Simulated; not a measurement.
Start of a relaxation of (Ge,Sn) alloy cell Sn3Ge5 (diamond start), prepared with a machine-learned potential:

```
CELL_PARAMETERS angstrom
      0.00335     6.10998     6.10562
      6.10562     0.00567     6.10331
      6.10552     6.10755     0.00578
ATOMIC_POSITIONS crystal
  Ge 0.00232 0.99721 0.99572
  Sn 0.00395 0.01968 0.49206
  Ge 0.00366 0.49093 0.02195
  Ge 0.01864 0.48422 0.48328
  Sn 0.49018 0.00773 0.00653
  Ge 0.48590 0.02001 0.48881
  Sn 0.48690 0.49118 0.01884
  Sn 0.50906 0.49105 0.49283
  Ge 0.10873 0.13258 0.11065
  Ge 0.13105 0.12606 0.63854
  Ge 0.10658 0.63989 0.12494
  Sn 0.10519 0.61721 0.64414
  Ge 0.64578 0.10968 0.13031
  Ge 0.61963 0.10806 0.62238
  Ge 0.64847 0.62296 0.11012
  Sn 0.63762 0.64207 0.61656
```

Calculation: PBE (plane waves to 420 eV, PAW). Scalar-relativistic, without spin–orbit coupling. Its k-point mesh 4×4×4, Fermi–Dirac width 0.01 eV.

Held fixed: nothing of the cell; free forces relaxed under 0.03 eV/Å.

**Question.** What does it relax into, and how much energy is released?

**Answer.** The energy falls by 0.401 eV, and the end has space group C2.

```
CELL_PARAMETERS angstrom
      0.00041     6.07684     6.11770
      6.11952    -0.02220     6.14029
      6.11925     6.09915    -0.02190
ATOMIC_POSITIONS crystal
  Ge 0.99937 0.00089 0.00072
  Sn 0.99731 0.01297 0.49393
  Ge 0.99778 0.49387 0.01303
  Ge 0.01065 0.48967 0.48948
  Sn 0.49933 0.00091 0.00073
  Ge 0.49568 0.01319 0.49368
  Sn 0.49617 0.49409 0.01280
  Sn 0.50989 0.49039 0.49026
  Ge 0.11468 0.13401 0.11706
  Ge 0.12771 0.13056 0.62958
  Ge 0.11249 0.62977 0.13034
  Sn 0.11389 0.61740 0.63504
  Ge 0.63456 0.11723 0.13379
  Ge 0.62008 0.11878 0.62140
  Ge 0.64002 0.62161 0.11862
  Sn 0.63406 0.63522 0.61721
```
